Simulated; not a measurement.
Base system: TiO2 in the anatase structure (space group I4_1/amd, No. 141; a = 3.770 Å, c = 9.552 Å).

Modification: a hydrostatic pressure of 1.8 GPa.

Levels (PAW): PBEsol (420 eV, without spin-orbit coupling); r2SCAN (500 eV, no spin-orbit coupling).

The geometry is relaxed with PBEsol.

| Quantity | Value |
|---|---|
| PBEsol lowest conduction level above the VBM at special points | Γ 2.09 eV; M 2.47 eV; S 3.24 eV; S₀ 3.24 eV |
| PBEsol gap character | indirect, Γ–X (87 % along) → Γ |
| PBEsol pressure | 1.80 GPa |

How does going to r2SCAN change the lowest conduction level above the VBM at special points, gap character and pressure?

The lowest conduction level above the VBM at special points becomes Γ 2.53 eV; M 2.89 eV; S 3.66 eV; S₀ 3.66 eV (PBEsol: Γ 2.09 eV; M 2.47 eV; S 3.24 eV; S₀ 3.24 eV); the gap character is still indirect, Γ–X (87 % along) → Γ; the pressure goes up by 1.748 GPa (1.80 GPa → 3.54 GPa).

Single points use the geometry relaxed with PBEsol. Their cutoffs differ, which shifts pressures a little. Load acts through the strain it causes; cell and atoms are relaxed under it. No phonon test of stability was made. The final runs are not spin-polarised.
